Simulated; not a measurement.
A computed series for Sr: response to strain

Start from Sr in the fcc (Cu type) structure (space group Fm-3m, No. 225; a = 6.105 Å; relaxed with 0.1 eV smearing).

Strains are applied to the cell and any free atomic positions relax.

Computed with plane-wave PAW DFT at the r2SCAN level (unnamed code 500 eV), no SOC, earlier PAW set.

Notes on the quantities. energy relative to the base: free energy F.

```csv
isotropic strain (%),energy relative to the base (meV/atom)
-4.65,45.3
-4.41,40.6
0,0.0
0.65,0.8
1.14,?
2.51,11.5
3.93,27.4
```

Fit ΔE = Aε² + Bε³ (ε in %) to the rows shown and predict the withheld row.

Least squares on the printed values gives A = 1.92 and B = -0.038 meV/atom (largest residual 0.0 meV/atom); this predicts 2.4 meV/atom, and the run gives 2.4 meV/atom, in agreement.

Whether these cells are dynamically stable was not tested.
